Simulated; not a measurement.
A run: GaN with a change (Ga → In); plane-wave PAW DFT at the PBEsol level (420 eV), without spin-orbit coupling.

Input:

Input:
```yaml
crystal:
  lattice:
    - [0, 2.493240672, 2.493240672]
    - [2.493240672, 0, 2.493240672]
    - [2.493240672, 2.493240672, 0]
  atoms:
    - { symbol: N, position: [0.75, 0.75, 0.75] }
    - { symbol: In, position: [0, 0, 0] }
basis: { ecutwfc: 420, ecutrho_ratio: 4, xc_grid: 2, fft_grid_basis: typed }
kpoints: { mp_grid: { grid: [11, 11, 11] } }
hamiltonian:
  xc: pbesol
  dispersion: none
  pseudopotentials: { kind: paw }
scf: { occupations: { method: fermi_dirac, width: 0.05 }, convergence: { dr2_threshold: 0.0000000002 } }
output: { forces: true, stress: true }
checkpoint: { write: state.ck, write_every: 1000 }
```

Output (explanatory and most iteration lines left out):

```
Pseudopotential: N, paw, valence charge 5
Pseudopotential: In, paw, valence charge 13
Crystal: 2 atoms, lattice volume = 30.997 Å³
Basis set: ecut = 420 eV, 609 PW (Γ), exchange–correlation on 48×48×48 points (8 copies of the dense FFT grid, shifted against one another)
Bands: 13, of which v1, the nominal top of the filled ones, is band 9 counted from 1 (8 counted from 0)
Symmetry: 24 space group operations
Space group: F-43m (ITA 216), of the structure as read, at distance tolerance 3.1e-5 Å
k-points: 56 of 1331 (time reversal used)
Functional: x = pbesol(κ = 0.804, μ = 0.12345679012345678), c = pbesol(β = 0.046)
SCF iter   1: F=—  HF=-5903.875526 eV  |F-HF|=—  |Δ(HF+E_count)|=         —  Δρ=1.45e-2  dr2=7.35e-2  ethr=1.77e-3  ⟨swp⟩=5.7  Hψ=3854  notcnv=0
SCF iter   2: F=—  HF=-5903.858637 eV  |F-HF|=—  |Δ(HF+E_count)|=   1.69e-2  Δρ=4.99e-3  dr2=9.98e-3  ethr=4.08e-4  ⟨swp⟩=2.0  Hψ=1386  notcnv=0
SCF 1 converged in 7 iterations: F = -5903.856248 eV  dr2 = 1.47e-11
SCF converged after 7 iterations
Free energy (F): -5903.856248 eV
Internal energy: -5903.855918 eV  (E = F + TS)
E sigma→0 (E₀):  -5903.856083 eV
Entropy (-TS):   -0.000330 eV (-0.165 meV/atom)
Fermi energy:    9.472218 eV
--- Forces (eV/Å), atoms counted from 1 ---
  atom   1  N      0.00000000    -0.00000000     0.00000000
  atom   2  In    -0.00000000     0.00000000     0.00000000
--- Stress (GPa, compression-positive) ---
        0.000751       0.000000      -0.000000
        0.000000       0.000751       0.000000
        0.000000       0.000000       0.000751
  P = ⅓ Tr σ = 0.0008 GPa (0.008 kbar)
```

No phonon test of stability was made. All final runs are without spin polarisation. The cell was made from GaN by this change: Ga → In. This is not the structure that InN has at room temperature and ambient pressure.
